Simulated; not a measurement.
## Effect of Li → Na on LiF

Start from LiF in the rock salt structure (space group Fm-3m, No. 225; a = 4.008 Å).

Now apply this change: Na takes the place of Li on all its sites; the structure is relaxed again.

Level of theory: PBEsol (PAW, no spin-orbit coupling). Γ-centred 12×12×12 mesh, Fermi–Dirac width 0.05 eV, for the changed cell.

```csv
quantity,base,changed,shift
density,2.68 g/cm³,2.81 g/cm³,+0.13 g/cm³
lattice parameter a,4.008 Å,4.629 Å,+0.621 Å
space group,Fm-3m (No. 225),Fm-3m (No. 225),–
shortest interatomic distance,2.004 Å,2.315 Å,+0.311 Å
band gap,9.05 eV,6.20 eV,-2.85 eV
gap character,direct at Γ,direct at Γ,–
width of the top valence band,1.04 eV,0.58 eV,-0.455 eV
electron mass,0.88 mₑ (at Γ),0.56 mₑ (at Γ),–
```

Cost of the whole job for the changed cell (relaxation, final SCF and bands): about 21 core-seconds (a rough figure).

Masses are band curvatures over ±0.01 Å⁻¹ around the edge. Semilocal Kohn–Sham gaps tend to fall short of experiment. Stability against distortions was not tested.
